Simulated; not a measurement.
**Response to strain in K2S**

Base system: K2S in the anti-fluorite structure (space group Fm-3m, No. 225; a = 7.462 Å). Axes: x, y, z lie along the cube axes.

Strains are applied to the cell and any free atomic positions relax.

Level of theory: PBE (plane waves to 420 eV, PAW, no SOC).

Notes on the quantities. pressure: mean of the normal stresses, compression positive.

| change | shortest interatomic distance | pressure | band gap |
|---|---|---|---|
| base | 323.1 pm | 0.01 GPa | 2.32 eV |
| tensor shear ε_xy = +0.57 % | 322.2 pm | 0.01 GPa | 2.31 eV |
| tensor shear ε_xy = +2.00 % | 320.0 pm | 0.02 GPa | 2.29 eV |
| tensor shear ε_xy = +1.14 % | 321.4 pm | 0.01 GPa | 2.30 eV |
| tensor shear ε_xy = +1.71 % | 320.5 pm | 0.02 GPa | 2.29 eV |
| tensor shear ε_xy = +0.29 % | 322.6 pm | 0.01 GPa | 2.32 eV |
| tensor shear ε_xy = +0.86 % | 321.8 pm | 0.01 GPa | 2.31 eV |
| tensor shear ε_xy = +1.43 % | 320.9 pm | 0.01 GPa | 2.30 eV |

Stability against distortions was not tested.

The program is a quantum-chemistry and plane-wave code.
